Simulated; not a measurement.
**2 layers of BP-ML, started at antiparallel, shifted by (2/3,1/3) (BP-ML is planar boron phosphide; facing B atop B, a registry held by symmetry and not tested against sliding; BP-ML a predicted or substrate-bound sheet, here free)**

Methods: PBE+D3(BJ) (plane waves to 420 eV, PAW); PBE (plane waves to 420 eV, PAW); r2SCAN (plane waves to 500 eV, PAW); HSE06 (plane waves to 420 eV, PAW). Geometries and values that name no level are of the first. No spin–orbit coupling; PBE gaps are too small against experiment. Its k-point mesh 12×12×1, Fermi–Dirac width 0.01 eV. HSE06 ran on meshes of its own (9×9×1); its edges and gaps are taken over the mesh and over extra points off it, mostly where PBE has its edges. A dipole correction is on.

- gap between facing atomic planes = 3.53 Å
- step of the vacuum level across the stack (top less bottom) = 0.00 eV
- interaction energy of the frozen layers = -20.1 meV/Å²
- interaction energy without the D3 term at this geometry = +3.3 meV/Å²
- interaction energy at r2SCAN, without a dispersion term, at this geometry = -4.8 meV/Å²
- r2SCAN gap over the mesh and listed points off it = 0.56 eV
- spacing and interaction energy when relaxed at plain PBE (a flat surface, so the spacing is loose) = 4.4 Å and -0.7 meV/Å²
- PBE gap over the mesh and listed points off it = 0.39 eV, direct
- valence and conduction edges under the vacuum level of the lower face = 5.21 and 4.82 eV
- HSE06 gap at the same geometry = 0.77 eV

```yaml
crystal:
  lattice:
    - [3.20577, 0.00000, 0.00000]
    - [-1.60289, 2.77628, 0.00000]
    - [0.00000, 0.00000, 21.35000]
  atoms:
    - { symbol: B, position: [0.33333, 0.66667, 0.41714] }
    - { symbol: P, position: [0.66667, 0.33333, 0.41725] }
    - { symbol: B, position: [0.33333, 0.66667, 0.58285] }
    - { symbol: P, position: [0.00000, 0.00000, 0.58275] }
```
